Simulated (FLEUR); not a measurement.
A self-consistent single point of Cu3Au (Pm-3m, 4 atoms in the cell) with FLEUR.

Method: LDA (Perdew-Zunger), all-electron FLAPW (FLEUR), scalar-relativistic valence in FLEUR.

```
CELL_PARAMETERS angstrom
      3.80711     0.00000     0.00000
      0.00000     3.80711     0.00000
      0.00000     0.00000     3.80711
ATOMIC_POSITIONS crystal
  Cu 0.00000 0.50000 0.50000
  Cu 0.50000 0.00000 0.50000
  Cu 0.50000 0.50000 0.00000
  Au 0.00000 0.00000 0.00000
```

Reference input (self-consistent single point, DFT, PBE, all-electron FLAPW (FLEUR), scalar-relativistic valence): Kmax = 4.2 1/bohr; GmaxXC = 16.8 1/bohr; xcFunctional = pbe; jspins = 1; l_soc = F; mode = gauss; fermiSmearingEnergy = 0.00999582 Htr; mesh (inpgen div1-3) = 9 9 9; inpgen gamma flag = false; Gmax = 16.8 1/bohr; numbands = 0; maxIterBroyd = 15. This run's input differs from it in these lines:

```diff
@@ -16,2 +16,3 @@
 &comp jspins=1 /
+&exco xctyp='pz' /
 &kpt div1=9 div2=9 div3=9 /
@@ -28,3 +29,3 @@
       <coreElectrons ctail="T" frcor="F" kcrel="0" coretail_lmax="0"/>
-      <xcFunctional name="pbe" relativisticCorrections="F"/>
+      <xcFunctional name="pz" relativisticCorrections="F"/>
       <magnetism jspins="1"/>
```

Log, with long lists cut:

```
 Iteration:     1   Distance:      29.92662143 me/bohr^3
 Iteration:     2   Distance:      21.83997937 me/bohr^3
 Iteration:     3   Distance:       9.08229802 me/bohr^3
 Iteration:     4   Distance:       6.64534969 me/bohr^3
 Iteration:     5   Distance:       4.72181229 me/bohr^3
   [... 10 lines left out ...]
 Iteration:    16   Distance:       0.00010882 me/bohr^3
 Iteration:    17   Distance:       0.00006635 me/bohr^3
 Iteration:    18   Distance:       0.00001618 me/bohr^3
 Iteration:    19   Distance:       0.00000956 me/bohr^3
 Run finished successfully
 Stop message:
   Structural relaxation: Done

[file out, last iteration]
             iter=     20
[...]
          total density-effective poten   -4.1450003651E+04
          total charge density-energy d   -5.4998948580E+02
 Updated energy parameters for spin:           1
[...]
 fermi energy and band-weighting factors:

[...]
FERMIE:
          first approx. to ef    (T=0)  :   0.325385 htr   (energy of the highest occ. eigenvalue)
          number of occ. states  (T=0)  :        873
          first approx. to seigv (T=0)  :  -1.612704 htr
          sum of weights of occ. states :  25.012346
          sum of semicore charge        :   0.000000 e
          fermi energy=   0.32389 har   work function=  -8.81343 ev
          number of valence electrons=  50.00000
     band-weighting factor for spin=    1
   [... lines left out ...]
          total moment                 =     0.00000
 Direct bandgap for spin            1 :    1.0119547009097118E-002  Htr
 ---->    free energy=                    -23994.8715662583 htr
   [... lines left out ...]
      extrapolation for T->0
 ---->    total electron energy=          -23994.8715662583 htr
 ***** TOTAL FORCES ON ATOMS *****
 TOTAL FORCE FOR ATOM TYPE=  1  X=  0.000   Y=  3.597   Z=  3.597
                       FX_TOT= 0.000000 FY_TOT= 0.000000 FZ_TOT= 0.000000
 TOTAL FORCE FOR ATOM TYPE=  2  X=  0.000   Y=  0.000   Z=  0.000
                       FX_TOT= 0.000000 FY_TOT= 0.000000 FZ_TOT= 0.000000
 Structural relaxation: Done
```

The run converged in 19 iterations. FLEUR gives forces in its relaxation mode, with a further iteration, so its stop message speaks of a relaxation. 

The starting cell comes from a database of computed structures (which also holds hypothetical and non-ambient phases and stackings), without a prior relaxation at this level. Its lattice was rescaled by a random factor within 2.5 % of one. Spin-orbit coupling is off. Spin polarisation is off. Values depend on the basis (sphere radii, cutoffs, local orbitals), which need not be converged. The log's line on a gap gives a spacing of levels on this mesh, which the program prints for metals too. With mode = gauss the program sets the entropy term TS to zero, so the energies that the log calls free energy and extrapolated to T->0 are both the internal energy at this smearing.

Cost on one core of a shared machine: roughly 3 min.
